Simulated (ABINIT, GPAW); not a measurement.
An ABINIT input for a self-consistent single point of HfS₂ (P-3m1, 3 atoms in the cell) (DFT, LDA (PW92), plane waves, norm-conserving pseudopotentials (PseudoDojo nc-sr-04 LDA standard)):

```
# HfS2, PseudoDojo nc-sr-04 LDA standard
pp_dirpath "./"
pseudos "Hf.upf, S.upf"
acell 3*1.0
rprim
         6.8353167086    0.0000000739    0.0000000000
        -3.4176584183    5.9195578756    0.0000000000
         0.0000000000    0.0000000000   11.3724020536
natom 3
ntypat 2
znucl 72 16
typat 1 2 2
xcart
         0.0000000000    0.0000000000    0.0000000000
         1.8085469045    1.0441650682    4.5974633232
        -0.0000000226    2.0883300973    1.4205526768
      Angstrom
ecut 29 Ha
occopt 1
nband 15
kptopt 1
ngkpt 7 7 4
nshiftk 1
shiftk 0 0 0
nstep 60
toldfe 1.0e-09
diemac 4
prtwf 0
prtden 0
prtvol 1
```

Question: Give the GPAW input for the same structure, mesh, smearing and functional.

Answer: This is the input that was run; spellings and numerical settings could be chosen otherwise.

```python
from ase import Atoms
from ase.units import GPa
from gpaw import GPAW

atoms = Atoms(['Hf', 'S', 'S'],
              cell=[[3.617094, 0.000000, 0.000000],
                    [-1.808547, 3.132495, 0.000000],
                    [0.000000, 0.000000, 6.018016]],
              positions=[[0.000000, 0.000000, 0.000000],
                         [1.808549, 1.044164, 4.597463],
                         [-0.000002, 2.088331, 1.420553]],
              pbc=True)

calc = GPAW(mode={'name': 'pw', 'ecut': 550},
            xc='LDA',
            kpts={'size': (7, 7, 4), 'gamma': True},
            occupations={'name': 'fixed-uniform'},
            nbands=-6,
            convergence={'density': 1e-05, 'bands': -4},
            symmetry={'symmorphic': False, 'tolerance': 0.0005},
            maxiter=100,
            txt='-')

atoms.calc = calc

energy = atoms.get_potential_energy()
print('Energy (eV):', round(energy, 6))
forces = atoms.get_forces()
print('Forces (eV/Ang):')
print(forces.round(5))
stress = atoms.get_stress()
print('Stress (GPa, Voigt):', (stress / GPa).round(4))
```

Basis settings and potentials, where a program has them, do not carry over. This input uses DFT LDA (Perdew-Wang 92), plane waves, GPAW PAW datasets LDA (gpaw-data 1.0.1). LDA parametrisations can differ slightly between programs.

The starting cell comes from a database of computed structures (which also holds hypothetical and non-ambient phases and stackings), without a prior relaxation at this level. Its lattice was rescaled by a random factor within 2.5 % of one.
